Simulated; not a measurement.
Starting structure for a constructed model of the (110) surface of bcc Ta, a pseudomorphic layer of Mo in the host's stacking (bottom of the slab: a bare face, its two planes held).

```xyz
7
Lattice="2.8744 0.0000 0.0000 -0.9581 2.7100 0.0000 0.0000 0.0000 31.0000" Properties=species:S:1:pos:R:3 pbc="T T T"
Ta     0.9581     1.3550     8.1719
Ta     0.0000     0.0000    10.5188
Ta     0.9581     1.3550    12.8658
Ta     0.0000     0.0000    15.2127
Ta     0.9581     1.3550    17.5596
Ta     0.0000     0.0000    19.9065
Mo     0.9581     1.3550    22.8281
```

These are PBE (plane waves to 420 eV, PAW) values and carry that method's errors.

Slab: 7 atoms, 14.7 Å thick at the start; k 14x14x1, smearing 0.1 eV, dipole-corrected; 2 atoms held, the rest relaxed; held to the start's symmetry, so lower structures may exist; no spin, no spin-orbit, no U. Held atoms (counted from 1): 1, 2.

Q: Which atoms move most when this structure relaxes, how far, and what energy is gained?

A: the energy falls by 1.24 eV. It is one candidate, not shown to be the stable structure of the face. Moves over a fifth of the largest (Å, atoms counted from 1):

```json
[
 {"atom": "Mo7", "Δx": "0.00", "Δy": "0.00", "Δz": "-0.83"}
]
```

Path of the relaxation:

```
step  E − E_final (eV)  largest force component (eV/Å)
----  ----------------  ------------------------------
1                1.242                           1.983
2                0.603                           1.877
3                0.186                           1.086
4                0.039                           0.167
5                0.001                           0.047
6                0.000                           0.027
7                0.000                           0.002
```
